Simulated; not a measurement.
Start from CdSe in the zinc blende structure (space group F-43m, No. 216; a = 6.133 Å). Axes: x, y, z lie along the cube axes.

Computed with r2SCAN (plane waves to 500 eV, PAW, spin-orbit coupling left out).

Base values:

```
Item                                Result
---------------------  -------------------
Valence-band top at Γ  0.00, 0.00, 0.00 eV
```

One thing is altered: the cell is compressed by 3.00 % along z with no lateral relaxation, atoms relaxed at fixed cell.

How does this affect the hole mass, valence-band top at Γ and stress?

The hole mass amounts to 0.100 mₑ along z, 0.66 mₑ across (at Γ); the valence-band top at Γ (three highest levels, from the VBM) goes from 0.00, 0.00, 0.00 eV to 0.00, -0.09, -0.09 eV; the stress (xx, yy, zz, yz, xz, xy; compression positive) comes out as (1.53, 1.53, 1.95, 0.00, 0.00, 0.00) GPa.

The levels and masses belong to the bands next to the band gap. The starting cell is relaxed; only the altered one carries an imposed strain. Effective masses come from finite differences of ±0.01 Å⁻¹. Stability against distortions was not tested.

The program is a quantum-chemistry and plane-wave code.
